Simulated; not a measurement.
Start from WSe2 in the 2H-MoS2 type structure (space group P6_3/mmc, No. 194; a = 3.2305 Å, c = 12.4113 Å; layered, stacked along the Cartesian z axis).

Modification: the layers are restacked (two layers a cell, second shifted by (a₁+a₂)/3, start P-6m2; shifts [u, v] are in units of the layer's in-plane vectors (at 120° in hexagonal layers), while a₁, a₂ are such vectors taken at 60°) and relaxed.

Levels (PAW): PBEsol-D3(BJ) (420 eV, no spin-orbit coupling); r2SCAN (500 eV, no SOC); HSE06 (420 eV, without spin-orbit coupling).

One geometry, relaxed with PBEsol-D3(BJ), under each level:

```json
[
 {"level": "PBEsol-D3(BJ)", "band gap": "0.71 eV"},
 {"level": "r2SCAN", "band gap": "0.86 eV"},
 {"level": "HSE06", "band gap": "…"}
]
```

Give the withheld HSE06 results.


- HSE06, band gap: 1.17 eV

Single points use the geometry relaxed with PBEsol-D3(BJ). HSE06 gaps are upper bounds (no full band path). Spin-orbit coupling, missing from the scalar runs, can matter with W. Stability against distortions was not tested.
